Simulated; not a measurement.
**Formation energy of SrFeO3 (cubic perovskite, Pm-3m) from the elements: levels of theory**

Consider the formation energy of SrFeO3 (cubic perovskite, Pm-3m) from the elements. Reaction: Fe (bcc) + Sr (fcc) + 3/2 O2 (gas) → SrFeO3 (cubic perovskite). A negative value means that the right-hand side lies lower. The value is per atom of the solid.

SrFeO3 (cubic perovskite, Pm-3m), 5 atoms in the cell; spin state with PBE: net moment 3.5 μB a cell. Conventional cell: a = b = c = 3.842 Å, α = β = γ = 90.00°.

Fe (bcc, Im-3m), 1 atom in the cell; spin state with PBE: net moment 2.2 μB a cell.

Method: PAW, neutral cells at 0 K with nuclei at rest, on structures from PBE. The program runs with its default PAW set. Other levels take these structures, unless marked own geometry. The lattices are those relaxed with PBE, so at other levels the solids can be strained, which adds to the spread. A dispersion term (D3(BJ), or D4 for r2SCAN) was computed beside these levels and is taken off wherever the name lacks it. The PAW files were made for PBE and serve at the other functionals too. Space groups of crystals are read within 0.01 Å. The d electrons get no Hubbard U. No search over spin orders was made beyond those shown. Where moments are parallel, another order may lie lower. The state moves with the level: SrFeO3 (cubic perovskite) has a net moment of 3.9 μB with r2SCAN+D4 and 3.5 μB with PBE; Fe (bcc) has a net moment of 2.6 μB with r2SCAN+D4 and 2.2 μB with PBE. The state moves with the level: SrFeO3 (cubic perovskite) has a net moment of 3.9 μB with r2SCAN (own geometry) and 3.5 μB with PBE; Fe (bcc) has a net moment of 2.6 μB with r2SCAN (own geometry) and 2.2 μB with PBE.

```tsv
Functional	value (eV/atom)
LDA	___
PBEsol	-2.10
r2SCAN+D4	-2.33
r2SCAN (own geometry)	___
```

Task: Complete the blanks.

Result: 
- LDA, value (eV/atom): -2.36
- r2SCAN (own geometry), value (eV/atom): -2.28

The levels shown span 0.26 eV/atom, from LDA (-2.36) to PBEsol (-2.10).

Rough cost of one single point on SrFeO3 (cubic perovskite), against PBEsol's on the same shared machine and with each level's own mesh and cutoff: r2SCAN about 3 times.
